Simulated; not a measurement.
## AgCl: point defects

The parent structure is a 16-atom supercell of AgCl in the rock salt structure (space group Fm-3m, No. 225; a = 5.6115 Å) at its relaxed geometry.

One neutral defect a cell, atoms relaxed at fixed cell.

Calculations: unnamed code, PBE, PAW, cutoff 420 eV, spin-orbit coupling left out.

```tsv
variant	pressure	largest displacement of a host atom from its site in the perfect cell
perfect supercell	0.0 GPa	–
Cl vacancy	-0.4 GPa	1.37 Å
Br on a Cl site	…	0.04 Å
Ag interstitial (started 1.98 Å from the nearest host atom)	3.6 GPa	0.84 Å
Ag on a Cl site (antisite)	…	1.39 Å
```

**Question.** Some entries are withheld; estimate them.

**Answer.** 
- Br on a Cl site, pressure: 0.7 GPa
- Ag on a Cl site (antisite), pressure: 0.8 GPa

The cell is small, so the values are those of an ordered compound at a high defect concentration; dilute-limit values will differ. A case with no gap was solved on a k-mesh chosen for an insulator, which is coarse for it. Seeded moments were not kept for Cl vacancy, Br on a Cl site, Ag interstitial (started 1.98 Å from the nearest host atom) and Ag on a Cl site (antisite). Perfect AgCl is a closed-shell, non-magnetic insulator.
